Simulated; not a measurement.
The parent structure is Ba in the bcc (W type) structure (space group Im-3m, No. 229; a = 4.882 Å; relaxed with 0.1 eV smearing). Axes: x, y, z lie along the cube axes.

Method: Kohn–Sham DFT with the PBEsol functional, run with PAW and 420 eV plane waves, without spin-orbit coupling.

Now apply this change: a pure shear with ε_xy = ε_yx = 0.0200; the atoms relax in the strained cell.

Problem. Predict the stress tensor and what it implies for the stiffness.

Solution. Stress of the strained cell less that of the base (GPa, compression positive):
```
    0.0    -0.4     0.0
   -0.4     0.0     0.0
    0.0     0.0     0.0
```

Then −Δσ/γ with γ = 2ε = 0.0400 gives secant stiffness values (nonlinear terms included at this strain): C66 ≈ 11 GPa.

No phonon test of stability was made.
